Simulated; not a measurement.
A structure of rutile IrO2 (1 0 0) on antifluorite Mg2Si (1 1 0) (film strained to the substrate, started from cuts of the bulks and a machine-learned relaxation; slabs Mg12Si6 and Ir8O16, which can lie off the formulas) off equilibrium:

```yaml
crystal:
  lattice:
    - [4.49848, -0.00144, -0.10538]
    - [4.49772, 6.36068, -0.22370]
    - [-0.13751, -0.95395, 23.01967]
  atoms:
    - { symbol: Mg, position: [0.64894, 0.30087, 0.13016] }
    - { symbol: Mg, position: [0.25000, 0.23348, 0.02810] }
    - { symbol: Mg, position: [0.71819, 0.77611, 0.03064] }
    - { symbol: Mg, position: [0.15537, 0.79569, 0.13254] }
    - { symbol: Mg, position: [0.63803, 0.34058, 0.32748] }
    - { symbol: Mg, position: [0.14836, 0.31680, 0.23010] }
    - { symbol: Mg, position: [0.64953, 0.81665, 0.23067] }
    - { symbol: Mg, position: [0.14326, 0.83901, 0.32853] }
    - { symbol: Mg, position: [0.54060, 0.40960, 0.51860] }
    - { symbol: Mg, position: [0.11515, 0.37405, 0.42147] }
    - { symbol: Mg, position: [0.63024, 0.88150, 0.43575] }
    - { symbol: Mg, position: [0.97222, 0.70553, 0.61262] }
    - { symbol: Si, position: [0.40324, 0.04312, 0.13007] }
    - { symbol: Si, position: [0.45649, 0.49820, 0.99884] }
    - { symbol: Si, position: [0.39402, 0.08633, 0.32826] }
    - { symbol: Si, position: [0.39982, 0.56634, 0.22805] }
    - { symbol: Si, position: [0.29917, 0.15114, 0.55986] }
    - { symbol: Si, position: [0.38117, 0.61577, 0.42358] }
    - { symbol: Ir, position: [0.00936, 0.68376, 0.72930] }
    - { symbol: Ir, position: [0.51082, 0.18324, 0.72744] }
    - { symbol: Ir, position: [0.26427, 0.94473, 0.62001] }
    - { symbol: Ir, position: [0.82621, 0.38817, 0.62084] }
    - { symbol: O, position: [0.39065, 0.64955, 0.57307] }
    - { symbol: O, position: [0.39867, 0.16194, 0.49028] }
    - { symbol: O, position: [0.57116, 0.94325, 0.76840] }
    - { symbol: O, position: [0.07871, 0.44123, 0.76748] }
    - { symbol: O, position: [0.92590, 0.92138, 0.68224] }
    - { symbol: O, position: [0.42883, 0.42709, 0.68431] }
    - { symbol: O, position: [0.68229, 0.67168, 0.66762] }
    - { symbol: O, position: [0.16157, 0.17540, 0.67563] }
    - { symbol: Ir, position: [0.04210, 0.71107, 0.92804] }
    - { symbol: Ir, position: [0.50613, 0.24949, 0.92868] }
    - { symbol: Ir, position: [0.25130, 0.95703, 0.82926] }
    - { symbol: Ir, position: [0.75796, 0.45483, 0.82444] }
    - { symbol: O, position: [0.31937, 0.70019, 0.78783] }
    - { symbol: O, position: [0.82609, 0.19395, 0.78725] }
    - { symbol: O, position: [0.60365, 0.99044, 0.97647] }
    - { symbol: O, position: [0.79027, 0.50607, 0.02587] }
    - { symbol: O, position: [0.96944, 0.97179, 0.89471] }
    - { symbol: O, position: [0.42612, 0.46877, 0.87953] }
    - { symbol: O, position: [0.68526, 0.71157, 0.86541] }
    - { symbol: O, position: [0.18092, 0.21719, 0.86556] }
```

All values below come from PBE (plane waves to 420 eV, PAW). Spin–orbit coupling is left out; the runs are not spin-polarised. Its k-point mesh 7×4×1, Fermi–Dirac width 0.05 eV.

**Question.** What forces act on the atoms (eV/Å, in the order given), and what is the pressure?

**Answer.** 
| atom | Fx | Fy | Fz |
|---|---|---|---|
| Mg1 | -0.014 | 0.025 | -0.084 |
| Mg2 | 0.009 | 0.021 | -0.119 |
| Mg3 | 0.041 | -0.034 | -0.088 |
| Mg4 | -0.001 | -0.010 | -0.034 |
| Mg5 | -0.003 | -0.032 | -0.029 |
| Mg6 | -0.004 | -0.046 | -0.034 |
| Mg7 | -0.008 | 0.020 | -0.037 |
| Mg8 | -0.005 | -0.002 | 0.015 |
| Mg9 | -0.039 | 0.023 | -0.130 |
| Mg10 | -0.015 | -0.034 | -0.010 |
| Mg11 | 0.014 | -0.049 | -0.005 |
| Mg12 | -0.049 | 0.120 | 0.017 |
| Si13 | 0.001 | -0.033 | 0.075 |
| Si14 | -0.428 | 0.015 | -0.078 |
| Si15 | -0.005 | -0.015 | 0.030 |
| Si16 | 0.001 | -0.006 | -0.021 |
| Si17 | -0.030 | 0.040 | 0.078 |
| Si18 | 0.013 | 0.002 | -0.005 |
| Ir19 | -0.020 | -0.031 | -0.066 |
| Ir20 | -0.003 | 0.049 | -0.017 |
| Ir21 | 0.004 | 0.012 | -0.043 |
| Ir22 | 0.029 | -0.038 | 0.051 |
| O23 | -0.013 | 0.001 | 0.012 |
| O24 | 0.024 | -0.016 | -0.051 |
| O25 | -0.014 | -0.005 | -0.025 |
| O26 | -0.032 | 0.009 | -0.032 |
| O27 | 0.039 | 0.018 | -0.061 |
| O28 | -0.002 | -0.011 | 0.081 |
| O29 | 0.034 | -0.020 | -0.037 |
| O30 | -0.019 | 0.030 | 0.036 |
| Ir31 | 0.144 | -0.147 | 0.179 |
| Ir32 | 0.155 | 0.149 | 0.165 |
| Ir33 | 0.037 | 0.003 | -0.188 |
| Ir34 | -0.073 | -0.011 | 0.029 |
| O35 | -0.001 | 0.018 | 0.023 |
| O36 | 0.003 | -0.008 | 0.023 |
| O37 | 0.125 | -0.003 | -0.215 |
| O38 | -0.062 | 0.040 | 0.606 |
| O39 | 0.002 | -0.021 | 0.012 |
| O40 | 0.084 | 0.001 | 0.174 |
| O41 | 0.053 | 0.035 | -0.096 |
| O42 | 0.029 | -0.056 | -0.101 |

Pressure: -0.25 GPa.
